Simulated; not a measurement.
An input for Pb-slab alone, frozen as in the stack:

Input:
```yaml
crystal:
  lattice:
    - [3.664286633, 0.0, 0.0]
    - [-1.832143316, 3.173365311, 0.0]
    - [0.0, 0.0, 32.451]
  atoms:
    - { symbol: Pb, position: [0.333333333, 0.666666667, 0.464413521] }
    - { symbol: Pb, position: [0.666666667, 0.333333333, 0.551498799] }
    - { symbol: Pb, position: [0.0, 0.0, 0.639565304] }
    - { symbol: Pb, position: [0.333333333, 0.666666667, 0.723279401] }
  symmetry: { detect: true }
basis:
  ecutwfc: 420
  ecutrho_ratio: 4
  xc_grid: 2
kpoints:
  mp_grid: { grid: [15, 15, 1] }
hamiltonian:
  xc: pbe
  dispersion: none
  pseudopotentials: { kind: paw }
scf:
  n_extra_bands: 16
  occupations: { method: fermi_dirac, width: 0.05 }
output:
  forces: true
  eigenvalues: true
efield:
  axis: 3
  dipole_correction: true
```

Method: PBE (plane waves to 420 eV, PAW). Scalar-relativistic, without spin–orbit coupling. Its k-point mesh 15×15×1, Fermi–Dirac width 0.05 eV. A dipole correction is on.

Problem. What does the end of the output print (band table and long remarks left out, numbers rounded to eight decimals)?

Solution. 
```
SCF converged after 7 iterations
Free energy (F): -47625.230169 eV
Harris-Foulkes:  -47625.230169 eV  (|F-HF|=2.74e-9)
Internal energy: -47625.208746 eV  (E = F + TS)
E sigma→0 (E₀):  -47625.219458 eV
Entropy (-TS):   -0.021423 eV (-5.356 meV/atom)
Fermi energy:    0.889337 eV
Dipole field:    D = -0.000761 V/Å  (p = -0.001588 e·Å, saw-weighted, corrected)
Work function:   Φ+ = 3.8951 eV   Φ− = 3.8704 eV
Levels:          The Fermi level and band energies are counted from a zero that moves with the ramp; work functions are not
--- Per-component energies (eV) ---
  E_band       = -704.756155
  E_kinetic    = 1150.272706
  E_local      = -62108.525155  (includes V_loc(G=0)·N_el)
  E_nonlocal   = 1397.926846
  E_hartree    = 30359.696011
  E_xc         = -880.251385
  E_vxc        = -525.993060  (∫ρ·V_xc dr)
  E_paw        = -41621.553679  (= ΣΔE_a)
  E_vpaw       = -1337.849850  (= ΣTr[D̂ρ^β])
  E_aug_tail   = 0.000193  (compensation charges beyond the density's cutoff)
  E_efield     = 0.000001  (sawtooth field / dipole correction)
  E_vefield    = 0.001167  (∫n·V_field dr)
  E_ewald      = 24077.225716
  E_smearing   = -0.021423  (= −TS)
  E_closure    = 0.000000  (closes the sum)
  Σ components = -47625.230169   (vs F -47625.230169, Δ=0.00e0)
--- Forces (eV/Å), atoms counted from 1 ---
  atom   1  Pb     0.00000000    0.00000000     0.15271212
  atom   2  Pb    0.00000000     0.00000000    -0.18158670
  atom   3  Pb     0.00000000    0.00000000     0.02180376
  atom   4  Pb    0.00000000     0.00000000     0.00706387
  max |Σ_I F_I| component: 6.94e-6 eV/Å
```

Cost: about 20 core-seconds (a rough figure).
